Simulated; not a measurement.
AlP (F-43m), r2SCAN with spin-orbit coupling, rigid bands: N_c = 1.76e19 cm⁻³ at 300 K and an electron conductivity mass of 0.338 mₑ.

Problem. For 1e16 electrons per cm³ at 300 K, place the Fermi level, estimate the Seebeck coefficient of a parabolic band with constant τ, and give mobility and conductivity for τ = 10 fs.

Solution. The level lies k_BT ln(N_c/n) = 0.193 eV below the conduction-band minimum. S ≈ −(k_B/e)[ln(N_c/n) + 5/2] = -859 μV/K, against -854 μV/K from the full bands (mean over directions). μ = eτ/m = 52.0 cm²/(V·s) and σ = neμ = 0.0834 S/cm. τ is assumed, not computed.

Band transport and this doping are assumed; polarons and phonon drag are left out.
